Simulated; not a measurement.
## Effect of 7 layers on hypothetical diamond Te

The parent structure is Te in the diamond structure (space group Fd-3m, No. 227; a = 7.0606 Å; a hypothetical phase, not in the database extracts checked). Axes: x, y, z lie along the cube axes.

Perturbation: a free-standing slab of 7 layers (14 atoms, 2 a layer) is cut normal to [110], with 15 Å of vacuum and the in-plane cell held at bulk.

All numbers come from PBEsol/PAW, scalar-relativistic without spin-orbit coupling. k-mesh 9×7×1 (Γ-centred); smearing 0.05 eV (Fermi–Dirac), for the changed cell.

| quantity | base | changed | shift |
|---|---|---|---|
| layer's space group (with vacuum) | – | Pmma (No. 51) | – |
| band gap | zero | zero | – |
| thickness between the outermost nuclei | – | 15.65 Å | – |
| change of the spacing d12 from its bulk value of 2.496 Å | – | -11.4 % | – |
| change of the spacing d23 from its bulk value of 2.496 Å | – | +19.5 % | – |

Cost of the whole job for the changed cell (relaxation, final SCF and bands): roughly 30 core-minutes.

The relaxed slab lies lower in energy per atom than the bulk parent, so diamond Te is unstable here. Its atoms go from four equal neighbours to two or three close ones: the spacing changes show this rebonding through the whole slab, not the ordinary surface relaxation of a stable crystal. Phonons were not computed.
